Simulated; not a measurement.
Electronic density of states of amorphous Si$_{20}$Ti$_{4}$O$_{48}$, density 2.31 g/cm³, on a 2×2×2 Γ-centred mesh with a Gaussian width of 0.1 eV; energies count from the Fermi level, whose place inside the gap is arbitrary. Cell and mesh are small, so fine structure isn't converged. These are PBE, scalar-relativistic without spin-orbit coupling (plane waves to 420 eV, PAW) values and carry that method's errors. Sampling: a 2×2×2 Γ-centred mesh; Fermi-Dirac width 0.02 eV; no spin polarisation. At PBE the levels at both edges of the gap are localised (the empty ones are mainly Ti 3d states, which belong to the composition and are no defects), and the nearest spread-out levels lie 5.4 eV apart at the zone centre.

Preparation: random packing, a CHGNet melt and quench, and a DFT relaxation. O atoms were pushed apart under 1.9 Å during the dynamics, to hinder bonds among them. The hot cell was widened where its pressure passed 15 GPa and was brought back towards the set density. It is the lowest in DFT energy of 2 quenches. It is a model cell: composition and starting density were chosen by hand, and all elements were melted together. No dispersion term was used. Its density started from a set value of 2.47 and ended at 2.31 g/cm³. Cooling (nominally 470 K/ps over its main leg) ran many orders faster than in experiment, which tends to leave more defects and strain. A cell of this size samples the disorder only roughly. Volume and shape were free in the relaxation.

(E - EF (eV), states/(eV atom)): (-12.00, 0.00); (-11.90, 0.00); (-11.80, 0.00); (-11.70, 0.00); (-11.60, 0.00); (-11.50, 0.00); (-11.40, 0.00); (-11.30, 0.00); (-11.20, 0.00); (-11.10, 0.00); (-11.00, 0.01); (-10.90, 0.05); (-10.80, 0.08); (-10.70, 0.11); (-10.60, 0.13); (-10.50, 0.13); (-10.40, 0.17); (-10.30, 0.17); (-10.20, 0.11); (-10.10, 0.10); (-10.00, 0.12); (-9.90, 0.17); (-9.80, 0.16); (-9.70, 0.16); (-9.60, 0.18); (-9.50, 0.16); (-9.40, 0.18); (-9.30, 0.15); (-9.20, 0.18); (-9.10, 0.16); (-9.00, 0.12); (-8.90, 0.13); (-8.80, 0.18); (-8.70, 0.19); (-8.60, 0.17); (-8.50, 0.16); (-8.40, 0.21); (-8.30, 0.24); (-8.20, 0.19); (-8.10, 0.16); (-8.00, 0.18); (-7.90, 0.15); (-7.80, 0.16); (-7.70, 0.19); (-7.60, 0.17); (-7.50, 0.21); (-7.40, 0.36); (-7.30, 0.45); (-7.20, 0.45); (-7.10, 0.54); (-7.00, 0.62); (-6.90, 0.49); (-6.80, 0.32); (-6.70, 0.13); (-6.60, 0.17); (-6.50, 0.48); (-6.40, 0.58); (-6.30, 0.59); (-6.20, 0.44); (-6.10, 0.45); (-6.00, 0.60); (-5.90, 0.51); (-5.80, 0.29); (-5.70, 0.18); (-5.60, 0.13); (-5.50, 0.10); (-5.40, 0.18); (-5.30, 0.27); (-5.20, 0.32); (-5.10, 0.35); (-5.00, 0.41); (-4.90, 0.53); (-4.80, 0.67); (-4.70, 0.77); (-4.60, 0.78); (-4.50, 0.76); (-4.40, 0.85); (-4.30, 0.83); (-4.20, 0.79); (-4.10, 0.79); (-4.00, 0.82); (-3.90, 0.87); (-3.80, 0.90); (-3.70, 0.97); (-3.60, 0.95); (-3.50, 0.93); (-3.40, 0.94); (-3.30, 0.91); (-3.20, 0.92); (-3.10, 0.87); (-3.00, 0.82); (-2.90, 0.82); (-2.80, 0.85); (-2.70, 0.90); (-2.60, 0.88); (-2.50, 0.86); (-2.40, 0.89); (-2.30, 0.84); (-2.20, 0.78); (-2.10, 0.80); (-2.00, 0.58); (-1.90, 0.18); (-1.80, 0.02); (-1.70, 0.00); (-1.60, 0.00); (-1.50, 0.00); (-1.40, 0.00); (-1.30, 0.00); (-1.20, 0.00); (-1.10, 0.00); (-1.00, 0.00); (-0.90, 0.00); (-0.80, 0.00); (-0.70, 0.00); (-0.60, 0.00); (-0.50, 0.00); (-0.40, 0.00); (-0.30, 0.00); (-0.20, 0.00); (-0.10, 0.00); (0.00, 0.00); (0.10, 0.00); (0.20, 0.00); (0.30, 0.00); (0.40, 0.00); (0.50, 0.00); (0.60, 0.00); (0.70, 0.00); (0.80, 0.00); (0.90, 0.00); (1.00, 0.00); (1.10, 0.00); (1.20, 0.00); (1.30, 0.00); (1.40, 0.00); (1.50, 0.00); (1.60, 0.00); (1.70, 0.00); (1.80, 0.01); (1.90, 0.12); (2.00, 0.30); (2.10, 0.40); (2.20, 0.51); (2.30, 0.46); (2.40, 0.34); (2.50, 0.27); (2.60, 0.13); (2.70, 0.15); (2.80, 0.08); (2.90, 0.04); (3.00, 0.19); (3.10, 0.31); (3.20, 0.32); (3.30, 0.44); (3.40, 0.39); (3.50, 0.26); (3.60, 0.19); (3.70, 0.16); (3.80, 0.24); (3.90, 0.23); (4.00, 0.06); (4.10, 0.04); (4.20, 0.09); (4.30, 0.06); (4.40, 0.01); (4.50, 0.03); (4.60, 0.12); (4.70, 0.14); (4.80, 0.10); (4.90, 0.06); (5.00, 0.06); (5.10, 0.06); (5.20, 0.05); (5.30, 0.07); (5.40, 0.08); (5.50, 0.10); (5.60, 0.14); (5.70, 0.16); (5.80, 0.18); (5.90, 0.23); (6.00, 0.26); (6.10, 0.23); (6.20, 0.18); (6.30, 0.16); (6.40, 0.16); (6.50, 0.20)

The gap between localised states on this mesh is 3.91 eV; the broadening fills part of it in the curve.
